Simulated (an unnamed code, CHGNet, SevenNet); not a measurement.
**MgSe (P6₃mc, No. 186; start mp-1018040; another space group than a measured phase of this formula): properties by level of theory**

```csv
level (code),lattice constant a (Å),c axis length (Å)
CHGNet-r²SCAN (CHGNet),4.201,6.874
SevenNet-l3i5 (SevenNet),4.259,6.875
PBE (unnamed code),4.257,6.865
PBE-D3(BJ) (unnamed code),4.199,6.773
```

Caveats: the relaxation could not lower the start's symmetry, so the cell can be a saddle point above a distorted one (CHGNet-r²SCAN, SevenNet-l3i5, PBE, PBE-D3(BJ)). The unnamed code's density-functional and Hartree–Fock values are scalar-relativistic unless marked +SOC, with PAW data made under PBE.

A start named mp-… is a Materials Project structure, which can be a computed phase never made.

The unnamed code is a quantum-chemistry and plane-wave program.
